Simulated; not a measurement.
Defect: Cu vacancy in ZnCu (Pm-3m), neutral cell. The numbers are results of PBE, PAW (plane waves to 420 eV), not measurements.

Settings: 54 host sites, the relaxed PBE lattice, a 2×2×2 k-point mesh shifted by half a step, smearing 0.10 eV, spin-restricted, no image-charge correction. Energies are static. Forms of the defect that were not tried may lie lower.

Barriers: single points on a 3×3×3 k-point mesh shifted by half a step at the bands' geometries (they differ from the bands' own by up to 0.07 eV, and are uncertain by about as much).

The step: one Cu atom jumps into the vacancy from a nearby Cu site. Atoms about the jump, Cartesian Å from the middle of the jump, before and after:

| atom | x0 | y0 | z0 | x1 | y1 | z1 |
|---|---|---|---|---|---|---|
| Cu1 | 0.00 | -0.01 | 1.56 | 0.00 | 0.01 | -1.56 |
| Zn2 | -1.40 | -1.40 | -0.08 | -1.40 | -1.40 | 0.07 |
| Zn3 | 1.40 | -1.41 | -0.08 | 1.40 | -1.40 | 0.07 |
| Zn4 | -1.40 | 1.40 | -0.07 | -1.40 | 1.40 | 0.08 |
| Zn5 | 1.40 | 1.40 | -0.07 | 1.40 | 1.41 | 0.07 |
| Cu6 | -0.01 | -2.93 | 1.45 | 0.00 | -3.04 | 1.47 |
| Cu7 | 0.00 | -3.03 | -1.49 | -0.01 | -2.94 | -1.45 |
| Cu8 | -3.04 | 0.00 | -1.47 | -2.94 | 0.00 | -1.45 |
| Cu9 | -2.94 | -0.01 | 1.45 | -3.04 | -0.01 | 1.47 |
| Zn10 | -1.50 | -1.50 | 2.97 | -1.40 | -1.41 | 2.87 |
| Zn11 | 1.40 | -1.40 | -2.89 | 1.49 | -1.51 | -2.97 |
| Zn12 | -1.40 | -1.39 | -2.88 | -1.51 | -1.50 | -2.97 |
| Zn13 | 1.49 | -1.51 | 2.98 | 1.40 | -1.41 | 2.88 |
| Cu14 | 2.92 | -0.01 | 1.46 | 3.03 | -0.01 | 1.47 |
| Zn15 | -1.51 | 1.50 | 2.96 | -1.40 | 1.39 | 2.87 |
| Cu16 | 3.03 | 0.00 | -1.47 | 2.93 | 0.00 | -1.46 |
| Zn17 | 1.41 | 1.41 | -2.88 | 1.50 | 1.50 | -2.98 |
| Zn18 | -1.40 | 1.40 | -2.87 | -1.51 | 1.49 | -2.98 |
| Zn19 | 1.50 | 1.51 | 2.97 | 1.41 | 1.40 | 2.88 |
| Cu20 | 0.00 | 3.03 | -1.48 | -0.01 | 2.92 | -1.46 |
| Cu21 | -0.01 | 2.93 | 1.45 | 0.00 | 3.03 | 1.48 |

**Question.** Predict the transition state.

**Answer.** 
```tsv
atom	x	y	z
Cu1	-0.01	-0.01	-0.01
Zn2	-1.72	-1.70	0.00
Zn3	1.71	-1.70	-0.01
Zn4	-1.69	1.71	0.00
Zn5	1.69	1.70	-0.01
Cu6	0.00	-3.05	1.37
Cu7	-0.01	-3.05	-1.38
Cu8	-3.06	0.01	-1.38
Cu9	-3.06	0.01	1.37
Zn10	-1.38	-1.37	2.73
Zn11	1.37	-1.37	-2.75
Zn12	-1.38	-1.37	-2.75
Zn13	1.38	-1.37	2.74
Cu14	3.06	0.01	1.37
Zn15	-1.37	1.38	2.73
Cu16	3.06	0.01	-1.39
Zn17	1.37	1.38	-2.75
Zn18	-1.38	1.38	-2.75
Zn19	1.38	1.38	2.74
Cu20	0.00	3.07	-1.39
Cu21	0.01	3.07	1.38
```
It lies 1.07 eV above the start and 1.07 eV above the end. The saddle point's order was not checked, and it lies on a symmetry element of the cell, where a band can be held.
